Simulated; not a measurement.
Step 2 of the relaxation of Sn on the Cu site in fcc Cu, charge 0: positions (Å) and forces (eV/Å). Computed with PBE, PAW (plane waves to 420 eV). 6×6×6 shifted k-points, no spin polarisation. The relaxation began from host sites. No random moves were made, so the site's symmetry is held.

```
32
Lattice="7.2600 0.0000 0.0000 0.0000 7.2600 0.0000 0.0000 0.0000 7.2600" Properties=species:S:1:pos:R:3:forces:R:3 pbc="T T T"
Sn     0.0000     0.0000     0.0000    0.0000    0.0000    0.0000
Cu     0.0000     1.8403     1.8403    0.0000    0.2956    0.2956
Cu     1.8403     0.0000     1.8403    0.2956    0.0000    0.2956
Cu     1.8403     1.8403     0.0000    0.2956    0.2956    0.0000
Cu     0.0000     0.0000     3.6300    0.0000    0.0000    0.0000
Cu     0.0000     1.8403     5.4197    0.0000    0.2956   -0.2956
Cu     1.8403     0.0000     5.4197    0.2956    0.0000   -0.2956
Cu     1.8214     1.8214     3.6300    0.0137    0.0137    0.0000
Cu     0.0000     3.6300     0.0000    0.0000    0.0000    0.0000
Cu     0.0000     5.4197     1.8403    0.0000   -0.2956    0.2956
Cu     1.8214     3.6300     1.8214    0.0137    0.0000    0.0137
Cu     1.8403     5.4197     0.0000    0.2956   -0.2956    0.0000
Cu     0.0000     3.6300     3.6300    0.0000    0.0000    0.0000
Cu     0.0000     5.4197     5.4197    0.0000   -0.2956   -0.2956
Cu     1.8214     3.6300     5.4386    0.0137    0.0000   -0.0137
Cu     1.8214     5.4386     3.6300    0.0137   -0.0137    0.0000
Cu     3.6300     0.0000     0.0000    0.0000    0.0000    0.0000
Cu     3.6300     1.8214     1.8214    0.0000    0.0137    0.0137
Cu     5.4197     0.0000     1.8403   -0.2956    0.0000    0.2956
Cu     5.4197     1.8403     0.0000   -0.2956    0.2956    0.0000
Cu     3.6300     0.0000     3.6300    0.0000    0.0000    0.0000
Cu     3.6300     1.8214     5.4386    0.0000    0.0137   -0.0137
Cu     5.4197     0.0000     5.4197   -0.2956    0.0000   -0.2956
Cu     5.4386     1.8214     3.6300   -0.0137    0.0137    0.0000
Cu     3.6300     3.6300     0.0000    0.0000    0.0000    0.0000
Cu     3.6300     5.4386     1.8214    0.0000   -0.0137    0.0137
Cu     5.4386     3.6300     1.8214   -0.0137    0.0000    0.0137
Cu     5.4197     5.4197     0.0000   -0.2956   -0.2956    0.0000
Cu     3.6300     3.6300     3.6300    0.0000    0.0000    0.0000
Cu     3.6300     5.4386     5.4386    0.0000   -0.0137   -0.0137
Cu     5.4386     3.6300     5.4386   -0.0137    0.0000   -0.0137
Cu     5.4386     5.4386     3.6300   -0.0137   -0.0137    0.0000
```

The cell's energy here lies 0.10 eV above the relaxed end, reached after 4 steps.
